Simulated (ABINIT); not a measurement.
```xyz
6
Lattice="3.3199 0.0000 0.0000 -1.6600 2.8751 0.0000 0.0000 0.0000 27.2145" Properties=species:S:1:pos:R:3 pbc="T T T"
Sc     1.6600     0.9584     9.6429
Sc     0.0000     1.9168     7.0000
Sc     1.6600     0.9584    14.9287
Sc     0.0000     1.9168    12.2858
Sc     1.6600     0.9584    20.2145
Sc     0.0000     1.9168    17.5716
```

Method of the run: PBE, norm-conserving pseudopotentials (PseudoDojo nc-sr-05 PBE standard) (plane waves; ABINIT 10.0.3).

The set-up and first iterations of an ABINIT log for the (001) slab of Sc (cut from a parent of space group no. 194; 6 atoms in the cell):

```
 Symmetries : space group P-3 m 1 (#164); Bravais hP (primitive hexag.)

 -outvars: echo values of preprocessed input variables --------
            acell      1.8897261329E+00  1.8897261329E+00  1.8897261329E+00 Bohr
           diemac      2.00000000E+01
             ecut      3.90000000E+01 Hartree
           enunit           1
              ixc     -101130
         kptrlatt        5    0    0      0    5    0      0    0    1
          kptrlen      3.13687939E+01
            natom           6
            nband          42
            ngfft          36      36     300
             nkpt           5
            nstep          60
             nsym          12
           ntypat           1
           occopt           3
            rprim      3.3199301624E+00 -3.7700000000E-08  0.0000000000E+00
                      -1.6599650486E+00  2.8751438782E+00  0.0000000000E+00
                       0.0000000000E+00  0.0000000000E+00  2.7214483000E+01
   [... lines left out ...]
             xred      6.6666666667E-01  3.3333333333E-01  3.5433000000E-01
                       3.3333333333E-01  6.6666666667E-01  2.5721600000E-01
                       6.6666666667E-01  3.3333333333E-01  5.4855600000E-01
                       3.3333333333E-01  6.6666666667E-01  4.5144400000E-01
                       6.6666666667E-01  3.3333333333E-01  7.4278400000E-01
                       3.3333333333E-01  6.6666666667E-01  6.4567000000E-01
            znucl       21.00000

== DATASET  1 ==================================================================

 Real(R)+Recip(G) space primitive vectors, cartesian coordinates (Bohr,Bohr^-1):
 R(1)=  6.2737588 -0.0000001  0.0000000  G(1)=  0.1593941  0.0920262  0.0000000
 R(2)= -3.1368793  5.4332345  0.0000000  G(2)=  0.0000000  0.1840524  0.0000000
 R(3)=  0.0000000  0.0000000 51.4279197  G(3)=  0.0000000  0.0000000  0.0194447
 Unit cell volume ucvol=  1.7530133E+03 bohr^3
 Angles (23,13,12)=  9.00000000E+01  9.00000000E+01  1.20000000E+02 degrees

 getcut: wavevector=  0.0000  0.0000  0.0000  ngfft=  36  36 300
         ecut(hartree)=     39.000   => boxcut(ratio)=   2.04116

12 -101130 2 -1 1662                          pspcod,pspxc,lmax,lloc,mmax
     nproj     2     2     2

   5.33832192E+03                                ecore*ucvol(ha*bohr**3)

_setup2: Arith. and geom. avg. npw (full set) are   20387.080   20387.051
--- !BeginCycle
solver: {iscf: 7, nstep: 60, nline: 4, wfoptalg: 0, }
tolerances: {toldfe: 1.00E-09, }
...

     iter   Etot(hartree)      deltaE(h)  residm     vres2
 ETOT  1  -288.01501696622    -2.880E+02 7.873E-02 5.387E+05
 ETOT  2  -239.24816803444     4.877E+01 7.478E-02 1.152E+07
 ETOT  3  -288.15804810568    -4.891E+01 3.311E-02 5.390E+05
 ETOT  4  -289.35304731143    -1.195E+00 2.872E-02 2.520E+05
 ETOT  5  -289.62340910110    -2.704E-01 5.142E-03 1.803E+05
```

Problem. Will this run converge, and how will it end?

Solution. The run ended unconverged after 60 iterations. It missed its threshold narrowly: the last energy change was 2.815E-09 Ha, against a toldfe of 1e-09 Ha. The energy, forces and stress are still printed, from a density that hadn't met the threshold. The log goes on:

```
   [... 51 lines left out ...]
 ETOT 57  -290.31907678425     2.473E-11 9.839E-06 1.135E-03
 ETOT 58  -290.31907678698    -2.733E-09 7.664E-06 2.356E-04
 ETOT 59  -290.31907678425     2.732E-09 7.199E-06 4.331E-04
 ETOT 60  -290.31907678707    -2.815E-09 5.517E-06 1.922E-04

 Cartesian components of stress tensor (hartree/bohr^3)
  sigma(1 1)=  3.05093861E-05  sigma(3 2)=  0.00000000E+00
  sigma(2 2)=  3.05093862E-05  sigma(3 1)=  0.00000000E+00
  sigma(3 3)=  4.40801970E-05  sigma(2 1)=  3.02222996E-14
 scprqt:  WARNING -
  nstep=   60 was not enough SCF cycles to converge;
  maximum energy difference=  2.815E-09 exceeds toldfe=  1.000E-09

 ----iterations are completed or convergence reached----

 reduced coordinates (array xred) for    6 atoms
       0.666666666667      0.333333333333      0.354330000000
       0.333333333333      0.666666666667      0.257216000000
       0.666666666667      0.333333333333      0.548556000000
       0.333333333333      0.666666666667      0.451444000000
       0.666666666667      0.333333333333      0.742784000000
       0.333333333333      0.666666666667      0.645670000000
 cartesian forces (eV/Angstrom) at end:
    1      0.00000000000000    -0.00000000000000    -0.17610625844829
    2     -0.00000000000000    -0.00000000000000     0.25961381728242
    3      0.00000000000000     0.00000000000000    -0.01744128587152
    4      0.00000000000000     0.00000000000000     0.01744128587152
   [... lines left out ...]
 Fermi (or HOMO) energy (eV) =   2.61089   Average Vxc (eV)=  -6.44059
   [... lines left out ...]
internal            : -2.90301534138449E+02
'-kT*entropy'       : -1.75426486172863E-02
total_energy        : -2.90319076787066E+02
total_energy_eV     : -7.89998384033368E+03
band_energy         : -5.36437955333640E+01
...

-Cartesian components of stress tensor (GPa)         [Pressure= -1.0307E+00 GPa]
- sigma(1 1)=  8.97616977E-01  sigma(3 2)=  0.00000000E+00
- sigma(2 2)=  8.97616980E-01  sigma(3 1)=  0.00000000E+00
- sigma(3 3)=  1.29688395E+00  sigma(2 1)=  8.89170602E-10

 Calculation completed.
```

The starting cell has typed, rounded lattice constants, without a prior relaxation at this level. The slab is cut from that crystal, and its faces are unrelaxed. Its lattice was rescaled by up to half a per cent.

The run was DFT, PBE, plane waves, norm-conserving pseudopotentials (PseudoDojo nc-sr-05 PBE standard). Main settings of its input:

```
key                                    value
----------  --------------------------------
pseudos                             [Sc.upf]
ecut                                   39 Ha
occopt                                     3
tsmear                                0.1 eV
ngkpt                                  5 5 1
nshiftk                                    1
shiftk                                 0 0 0
potentials  PseudoDojo nc-sr-05 PBE standard
nband                                     42
kptopt                                     1
nstep                                     60
toldfe                              1e-09 Ha
```
